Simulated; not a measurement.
Start of a relaxation of (Ge)12/(AlAs)4 zinc blende (110) superlattice on GaAs (the substrate's cell is 0.1 % off cubic on its mesh, so the two in-plane strains differ):

```xyz
32
Lattice="4.0642 0.0000 0.0000 0.0000 5.7418 0.0000 0.0000 0.0000 32.5374" Properties=species:S:1:pos:R:3 pbc="T T T"
Ge     0.0000     0.0000     0.0000
Ge     2.0321     1.4354     0.0000
Ge     2.0321     2.8709     2.0381
Ge     0.0000     4.3063     2.0381
Ge     0.0000     0.0000     4.0762
Ge     2.0321     1.4354     4.0762
Ge     2.0321     2.8709     6.1143
Ge     0.0000     4.3063     6.1143
Ge     0.0000     0.0000     8.1524
Ge     2.0321     1.4354     8.1524
Ge     2.0321     2.8709    10.1905
Ge     0.0000     4.3063    10.1905
Ge     0.0000     0.0000    12.2286
Ge     2.0321     1.4354    12.2286
Ge     2.0321     2.8709    14.2667
Ge     0.0000     4.3063    14.2667
Ge     0.0000     0.0000    16.3047
Ge     2.0321     1.4354    16.3047
Ge     2.0321     2.8709    18.3428
Ge     0.0000     4.3063    18.3428
Ge     0.0000     0.0000    20.3809
Ge     2.0321     1.4354    20.3809
Ge     2.0321     2.8709    22.4190
Ge     0.0000     4.3063    22.4190
Al     0.0000     0.0000    24.4481
As     2.0321     1.4354    24.4481
Al     2.0321     2.8709    26.4682
As     0.0000     4.3063    26.4682
Al     0.0000     0.0000    28.4882
As     2.0321     1.4354    28.4882
Al     2.0321     2.8709    30.5083
As     0.0000     4.3063    30.5083
```

Level of theory: PBE (plane waves to 420 eV, PAW). Scalar-relativistic, without spin–orbit coupling. Its k-point mesh 8×6×1, Fermi–Dirac width 0.01 eV.

Held fixed: cell quantities a, b, angles; free forces relaxed under 0.02 eV/Å.

Problem. What does it relax into, and how much energy is released?

Solution. The energy falls by 0.065 eV, and the end has space group Pmn2_1, which the start had and the run cannot lower.

```xyz
32
Lattice="4.0642 0.0000 0.0000 0.0000 5.7418 0.0000 0.0000 0.0000 32.6207" Properties=species:S:1:pos:R:3 pbc="T T T"
Ge     0.0000     0.0215     0.0669
Ge     2.0321     1.4557    -0.0226
Ge     2.0321     2.8106     2.0613
Ge     0.0000     4.2499     2.0526
Ge     0.0000    -0.0445     4.0885
Ge     2.0321     1.3940     4.1044
Ge     2.0321     2.8259     6.1415
Ge     0.0000     4.2651     6.1313
Ge     0.0000    -0.0445     8.1735
Ge     2.0321     1.3950     8.1804
Ge     2.0321     2.8263    10.2206
Ge     0.0000     4.2660    10.2148
Ge     0.0000    -0.0446    12.2558
Ge     2.0321     1.3951    12.2616
Ge     2.0321     2.8264    14.3029
Ge     0.0000     4.2659    14.2960
Ge     0.0000    -0.0449    16.3349
Ge     2.0321     1.3942    16.3451
Ge     2.0321     2.8263    18.3879
Ge     0.0000     4.2649    18.3720
Ge     0.0000    -0.0603    20.4151
Ge     2.0321     1.3790    20.4238
Ge     2.0321     2.8924    22.4096
Ge     0.0000     4.3266    22.4990
Al     0.0000     0.0816    24.5018
As     2.0321     1.5259    24.5113
Al     2.0321     2.9976    26.5227
As     0.0000     4.4245    26.5579
Al     0.0000     0.1267    28.5744
As     2.0321     1.5536    28.5392
Al     2.0321     2.9525    30.5953
As     0.0000     4.3968    30.5858
```
